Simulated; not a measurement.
CaCuO2: response to strain

Take CaCuO2 (space group Cmmm, No. 65; a cell from a computed database, its experimental status unchecked) as the base.

```xyz
8
Lattice="2.6803 -5.4859 0.0000 2.6803 5.4859 0.0000 0.0000 0.0000 3.1379" Properties=species:S:1:pos:R:3 pbc="T T T"
Ca     2.6803     3.9837     1.5690
Ca     2.6803    -3.9837     1.5690
Cu     2.6803    -1.3331     0.0000
Cu     2.6803     1.3331     0.0000
O      1.3401    -2.7429     0.0000
O      1.3401     2.7429     0.0000
O      4.0704     0.0000     0.0000
O      1.2901     0.0000     0.0000
```

Cartesian axes are those of the cell as printed.

Strains are applied to the cell and any free atomic positions relax; under biaxial strain the out-of-plane vector relaxes too.

Method: PBEsol (PAW; 420 eV plane waves; no SOC).

Notes on the quantities. pressure: mean of the normal stresses, compression positive.

```json
[
 {"change": "base", "shortest interatomic distance": "1.926 Å", "pressure": "0.0 GPa"},
 {"change": "biaxial strain −0.49 %, plane normal [001], relaxed out of plane", "shortest interatomic distance": "1.920 Å", "pressure": "1.4 GPa"},
 {"change": "uniaxial strain ε_xx = −4.51 %", "shortest interatomic distance": "1.897 Å", "pressure": "8.3 GPa"},
 {"change": "uniaxial strain ε_zz = +0.30 %", "shortest interatomic distance": "1.926 Å", "pressure": "-0.2 GPa"}
]
```

Whether these cells are dynamically stable was not tested. No Hubbard U is applied, and the moments that Cu²⁺ (d⁹) can carry are left out; magnetic order, ferromagnetic or antiferromagnetic, could change the distances and pressures. The base started in P2_12_12 and relaxed to Cmmm at this level. The final runs are not spin-polarised.
